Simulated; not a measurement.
Given:

End structure of a slab of composition TaC (12 atoms a cell, 11.3 Å from the lowest to the highest atom), built from the crystal TaC of space group 225, at the in-plane lattice given:

```yaml
crystal:
  lattice:
    - [3.15921, 0.00000, 0.00000]
    - [-3.15921, 3.15921, 0.00000]
    - [0.00000, 0.00000, 28.50000]
  atoms:
    - { symbol: C, position: [0.00000, 0.00000, 0.27800] }
    - { symbol: C, position: [0.00000, 0.50000, 0.35811] }
    - { symbol: C, position: [0.00000, 0.00000, 0.43835] }
    - { symbol: C, position: [0.00000, 0.50000, 0.51497] }
    - { symbol: C, position: [0.00000, 0.00000, 0.59521] }
    - { symbol: C, position: [0.00000, 0.50000, 0.67531] }
    - { symbol: Ta, position: [0.00000, 0.00000, 0.36028] }
    - { symbol: Ta, position: [0.00000, 0.50000, 0.28513] }
    - { symbol: Ta, position: [0.00000, 0.00000, 0.51704] }
    - { symbol: Ta, position: [0.00000, 0.50000, 0.43628] }
    - { symbol: Ta, position: [0.00000, 0.00000, 0.66819] }
    - { symbol: Ta, position: [0.00000, 0.50000, 0.59304] }
```

Set-up: 12 atoms; mesh 13x9x1; 0.1 eV smearing; dipole correction on; all atoms relaxed; held to the part of the start's symmetry that mesh and held atoms allow; no spin, no spin-orbit, no U.

What work function of the top face does PBE give?

3.66 eV
